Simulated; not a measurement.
System: ZrCl₂ (R3m, No. 160). Method: PBE0 (PAW).

Numerical settings: plane-wave cutoff 460 eV, 8×8×8 k mesh, Fermi–Dirac smearing 0.01 eV, scalar-relativistic PAW data made under PBE.

Cell (relaxed with PBEsol):

```cif
data_Cl2Zr
_chemical_formula_sum 'Zr1 Cl2'
_space_group_name_H-M_alt 'P 1'
_space_group_IT_number 1
_cell_length_a 7.14930
_cell_length_b 7.14930
_cell_length_c 7.14930
_cell_angle_alpha 27.198
_cell_angle_beta 27.198
_cell_angle_gamma 27.198
loop_
_space_group_symop_operation_xyz
  'x, y, z'
loop_
_atom_site_label
_atom_site_type_symbol
_atom_site_fract_x
_atom_site_fract_y
_atom_site_fract_z
_atom_site_occupancy
Zr1 Zr 0.00008 0.00008 0.00008 1
Cl1 Cl 0.41541 0.41541 0.41541 1
Cl2 Cl 0.25141 0.25141 0.25141 1
```

**Question.** Estimate the band gap, smallest direct gap on the k points sampled and direct gap at Γ that the calculation returns.

**Answer.** 
* **band gap**: 2.09 eV
* **smallest direct gap on the k points sampled**: 2.87 eV
* **direct gap at Γ**: 3.33 eV

Note: cell and atoms aren't relaxed at this level (largest force component 0.18 eV/Å, pressure 1.9 GPa); the cell has widely spaced layers and the level no dispersion term, so their spacing and the moduli can rest on weak binding.

Spin–orbit coupling is not included.

Computing time: about 8 core-minutes (a rough figure).
